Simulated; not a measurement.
Alloy series in TiB2

Base system: TiB2 (space group P6/mmm, No. 191; a = 3.0320 Å, c = 3.2243 Å).

The other end (x = 1) is HfB$_{2}$ (space group P6/mmm, No. 191): 9.96 Å³/atom, gap zero.

Hf replaces a fraction x of Ti; each row is one arrangement (x, atoms in the cell, starting space group or random), fully relaxed.

The values are results of PBE (PAW; 420 eV plane waves; without spin-orbit coupling), not measurements.

| Hf fraction x | volume per atom (Å³/atom) |
|---|---|
| 0 | 8.557 |
| 0.25 (Immm, 12 atoms) | 8.934 |
| 0.25 (Pmmm, 12 atoms) | 8.945 |
| 0.25 (P6/mmm, 12 atoms) | 8.946 |
| 0.333 (P6/mmm, 9 atoms) | 9.070 |
| 0.5 (Cmcm, 12 atoms) | 9.292 |
| 0.5 (C2/m, 12 atoms) | 9.301 |
| 0.75 (Pmmm, 12 atoms) | ? |
| 1 | 9.958 |

Problem. Fit V(x) = (1 − x) V(0) + x V(1) − b x(1 − x) with the ends held (b = 0 is Vegard's rule) to the rows shown and predict the withheld row.

Solution. Least squares on the printed values gives b = -0.18 Å³/atom, against 9.608 Å³/atom from the straight line alone (largest residual 0.009 Å³/atom); this predicts 9.641 Å³/atom, and the run gives 9.636 Å³/atom, 0.005 lower.

These are small ordered cells, not random alloys; other orderings at the same x differ. Stability against distortions was not tested. All final runs are without spin polarisation.
